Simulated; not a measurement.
Consider W in the bcc (W type) structure (space group Im-3m, No. 229; a = 3.184 Å; relaxed with 0.1 eV smearing). Axes: x, y, z lie along the cube axes.

The change: biaxial strain +1.11 %, plane normal [110], relaxed out of plane (Cartesian); in-plane vectors clamped, the third vector and the atoms free.

Levels (PAW, earlier PAW set): PBE (420 eV, no SOC); PBE+SOC (420 eV, noncollinear with spin-orbit coupling).

The geometry is relaxed with PBE.

```
Quantity        Result
------------  --------
PBE pressure  -3.7 GPa
```

How does going to PBE+SOC change the pressure?

The pressure goes up by 0.5 GPa to -3.2 GPa.

Single points use the geometry relaxed with PBE. Differences between runs with and without spin-orbit coupling are approximate. Whether these cells are dynamically stable was not tested. The runs without spin-orbit coupling are not spin-polarised.
